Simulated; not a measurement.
The (11-20) surface of beta Si3N4 in its 1x1 cell (cut with top plane 2 N + Si, bottom plane 2 N + Si), relaxed from an ideal cut (the real face may reconstruct), outermost plane spacing 0.21 Å in the ideal cut (one of several cuts of this face), with 0.5 Si a cell over the bulk's ratio (in the relaxation 2 N–Si, 2 Si–Si bonds formed)

The numbers are results of PBE (plane waves to 420 eV, PAW), not measurements.

Slab: 46 atoms, N26Si20, 11.9 Å thick at the start; k 9x2x1, smearing 0.025 eV, dipole-corrected; all atoms relaxed; symmetry of the start imposed; no spin (no spin-polarised run to compare, though such a face may carry moments), no spin-orbit, no U. The slab shows no gap over 0.04 eV on its mesh.

- ionisation potential (bulk valence edge below the top vacuum level) = 7.25 eV
- energy released by relaxation = 3.56 eV
- cost = roughly 29 core-minutes
